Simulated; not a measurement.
Starting structure for the (11-23) surface of hcp Re in its 1x1 cell, outermost plane spacing 0.51 Å in the ideal cut.

```xyz
21
Lattice="4.8077 0.0000 0.0000 2.4038 6.1168 0.0000 0.0000 0.0000 26.5000" Properties=species:S:1:pos:R:3 pbc="T T T"
Re     0.8013     1.7654     8.1664
Re     4.0064     5.2961     8.6748
Re     3.2051     2.7101     9.1831
Re     4.0064     0.1240     9.6915
Re     5.6090     3.6548    10.1998
Re     1.6026     1.0687    10.7082
Re     3.2051     4.5994    11.2166
Re     4.0064     2.0134    11.7249
Re     5.6090     5.5441    12.2333
Re     1.6026     2.9581    12.7416
Re     0.8013     0.3720    13.2500
Re     4.0064     3.9028    13.7584
Re     3.2051     1.3167    14.2667
Re     6.4103     4.8475    14.7751
Re     5.6090     2.2614    15.2834
Re     4.0064     5.7922    15.7918
Re     3.2051     3.2061    16.3002
Re     4.0064     0.6201    16.8085
Re     5.6090     4.1508    17.3169
Re     1.6026     1.5648    17.8252
Re     3.2051     5.0955    18.3336
```

Calculation: PBE (plane waves to 420 eV, PAW).

Set-up: 21 atoms, 10.2 Å thick at the start (thin: gaps and levels are the slab's own); mesh 9x6x1; 0.1 eV smearing; dipole correction on; all atoms relaxed; no symmetry held; no spin, no spin-orbit, no U.

**Question.** Which atoms move most when this structure relaxes, how far, and what energy is gained?

**Answer.** the energy falls by 1.53 eV. Moves over a fifth of the largest (Å, atoms counted from 1):

```csv
atom,Δx,Δy,Δz
Re1,0.06,-0.16,0.29
Re21,0.06,0.16,-0.29
Re2,0.02,-0.11,0.19
Re20,0.02,0.10,-0.19
Re5,0.04,-0.06,-0.06
Re8,-0.04,0.02,-0.08
Re14,-0.04,-0.02,0.08
Re17,0.04,0.06,0.06
Re6,-0.01,-0.02,0.08
Re16,-0.01,0.02,-0.08
```

Path of the relaxation:

```csv
step,E − E_final (eV),largest force component (eV/Å)
1,1.526,3.028
2,0.298,0.662
3,0.087,0.351
4,0.016,0.208
5,0.005,0.081
6,0.002,0.060
7,0.000,0.023
8,0.000,0.015
```
